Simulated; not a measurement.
## Unnamed-code run on NiAl (P1, 2 atoms in the cell): self-consistent single point

Computed with PBE, PAW files (plane waves; the unnamed code).

Input as run:

Unnamed-code input:
```yaml
crystal:
  lattice:
    - [2.890000, 0.000000, 0.000000]
    - [0.000000, 2.890000, 0.000000]
    - [0.000000, 0.000000, 2.890000]
  atoms:
    - { symbol: Al, position_ang: [1.446173, 1.444428, 1.451156] }
    - { symbol: Ni, position_ang: [-0.001173, 0.000572, -0.006156] }
kpoints:
  mp_grid: { grid: [11, 11, 11] }
hamiltonian:
  xc: pbe
  pseudopotentials: { paw: { folder: ./paw }, kind: paw }
scf:
  occupations: { method: cold, width: 0.1 }
output:
  forces: true
  eigenvalues: true
  stress: true
```

Output (repeated stretches shortened):

```
WARN basis.ecutwfc = 420 eV, the default
Pseudopotentials: kind: paw
Pseudopotential: Al, paw, valence charge 3
Pseudopotential: Ni, paw, valence charge 18
Crystal: 2 atoms, lattice volume = 24.138 Å³
Basis set: ecut = 420 eV, 461 PW (Γ), exchange–correlation on 40×40×40 points (8 copies of the dense FFT grid, shifted against one another)
Bands: 15, of which v1, the nominal top of the filled ones, is band 11 counted from 1 (10 counted from 0)
Symmetry: 1 space group operations
Space group: P1 (ITA 1), of the structure as read, at distance tolerance 2.9e-5 Å
k-points: 666 of 1331 (time reversal used)
Initial density: superposition of atomic densities (chi_scale 0.1, normalization cell, long waves kept (reshape's long-wave potential 0.00 eV rms))
Initial wavefunctions: pseudopotential atomic-orbital guess
Eigensolver: davidson
Functional: x = pbe(κ = 0.804, μ = 0.2195149727645171), c = pbe(β = 0.06672455060314922)
SCF iter   1: F=—  HF=-6378.958826 eV  |F-HF|=—  |Δ(HF+E_count)|=         —  Δρ=9.86e-2  dr2=2.11e0  ethr=3.10e-3  ⟨swp⟩=4.1  Hψ=44234  notcnv=0
all-band conjugate gradients solve this SCF's bands
preconditioner: auto → none
SCF iter   2: F=—  HF=-6378.758269 eV  |F-HF|=—  |Δ(HF+E_count)|=   2.01e-1  S|Δr|=    0.00e0  Δρ=6.30e-2  dr2=1.01e0  ethr=3.10e-3  ⟨swp⟩=2.0  Hψ=18042  notcnv=0  defer=232
SCF iter   3: F=—  HF=-6378.555399 eV  |F-HF|=—  |Δ(HF+E_count)|=   2.03e-1  S|Δr|=    0.00e0  Δρ=2.75e-2  dr2=1.43e-1  ethr=3.10e-3  ⟨swp⟩=2.0  Hψ=12703  notcnv=0  defer=232
SCF iter   4: F=—  HF=-6378.533260 eV  |F-HF|=—  |Δ(HF+E_count)|=   2.21e-2  S|Δr|=    0.00e0  Δρ=4.42e-3  dr2=2.87e-3  ethr=6.81e-4  ⟨swp⟩=2.0  Hψ=17905  notcnv=0  defer=232
SCF iter   5: F=—  HF=-6378.533481 eV  |F-HF|=—  |Δ(HF+E_count)|=   2.21e-4  S|Δr|=    0.00e0  Δρ=8.20e-4  dr2=1.11e-4  ethr=1.37e-5  ⟨swp⟩=2.2  Hψ=13585  notcnv=0  defer=232
SCF iter   6: F=—  HF=-6378.533470 eV  |F-HF|=—  |Δ(HF+E_count)|=   1.04e-5  S|Δr|=    0.00e0  Δρ=1.99e-4  dr2=6.77e-6  ethr=5.29e-7  ⟨swp⟩=1.3  Hψ=10658  notcnv=0  defer=232
SCF iter   7: F=—  HF=-6378.533435 eV  |F-HF|=—  |Δ(HF+E_count)|=   3.59e-5  S|Δr|=    0.00e0  Δρ=2.68e-5  dr2=1.35e-7  ethr=3.22e-8  ⟨swp⟩=1.8  Hψ=12330  notcnv=0  defer=232
SCF iter   8: F=-6378.533435 eV  HF=-6378.533435 eV  |F-HF|=3.84e-10  |Δ(HF+E_count)|=   1.39e-8  S|Δr|=    0.00e0  Δρ=1.78e-6  dr2=4.95e-10  ethr=4.76e-10  ⟨swp⟩=5.8  Hψ=36388  notcnv=0
SCF 1 converged in 8 iterations: F = -6378.533435 eV  dr2 = 4.95e-10
SCF converged after 8 iterations
Stability not checked (fill_not_monotonic)
Free energy (F): -6378.533435 eV
Harris-Foulkes:  -6378.533435 eV  (|F-HF|=3.84e-10)
Internal energy: -6378.533369 eV  (E = F + TS)
E sigma→0 (E₀):  -6378.533413 eV
Entropy (-TS):   -0.000065 eV (-0.033 meV/atom)
Fermi energy:    13.720600 eV
--- Per-component energies (eV) ---
  E_band       = -341.072107
  E_kinetic    = 367.701819
  E_local      = -3758.805143  (includes V_loc(G=0)·N_el)
  E_nonlocal   = -108.196315
  E_hartree    = 1970.728485
  E_xc         = -152.276151
  E_vxc        = -177.091298  (∫ρ·V_xc dr)
  E_paw        = -2128.110461  (= ΣΔE_a)
  E_vpaw       = -606.140712  (= ΣTr[D̂ρ^β])
  E_aug_tail   = 0.000913  (compensation charges beyond the density's cutoff)
  E_ewald      = -2569.576516
  E_smearing   = -0.000065  (= −TS)
  E_closure    = -0.000000  (closes the sum)
  Σ components = -6378.533435   (vs F -6378.533435, Δ=0.00e0)
--- Forces (eV/Å), atoms counted from 1 ---
  atom   1  Al    -0.01348292     0.00657489    -0.07072534
  atom   2  Ni     0.01348277    -0.00657482     0.07072460
  max |Σ_I F_I| component: 7.37e-7 eV/Å
--- Stress (GPa, compression-positive) ---
        0.692413      -0.000374       0.004026
       -0.000374       0.692619      -0.001963
        0.004026      -0.001963       0.685245
  P = ⅓ Tr σ = 0.6901 GPa (6.901 kbar)
  The stress holds the Pulay correction. Without it, at fixed plane waves, as pw.x and ABINIT print it: P = 0.6317 GPa
--- Band table (eV; the first three rows and the last of 666) ---
  k-point 0: bands = ["-89.5537", "-49.9597", "-49.9597", "-49.9596", "2.6243", "10.5373", "10.5375", "12.2162", "12.2163", "12.2163", "19.1534", "19.1535", "19.1536", "21.7741", "21.7742"]
  k-point 1: bands = ["-89.5536", "-49.9613", "-49.9595", "-49.9595", "2.7755", "10.5230", "10.5728", "12.1512", "12.1512", "12.2232", "17.7643", "19.3523", "19.3523", "21.7831", "22.9970"]
  k-point 2: bands = ["-89.5533", "-49.9660", "-49.9592", "-49.9592", "3.2255", "10.4116", "10.6696", "11.9863", "11.9863", "12.2419", "15.7702", "19.9200", "19.9200", "21.8091", "24.4363"]
  k-point 665: bands = ["-89.5522", "-49.9808", "-49.9596", "-49.9596", "6.4498", "7.8332", "11.0593", "11.3776", "11.6330", "12.1897", "13.1347", "20.6730", "22.0817", "22.6774", "23.6850"]
```

The run converged in 8 iterations.

The starting cell has typed, rounded lattice constants, without a prior relaxation at this level. Its atoms were displaced at random from the sites of space group no. 221. Spin polarisation is off. The unnamed code's pressure includes its estimate of the finite-basis (Pulay) stress.
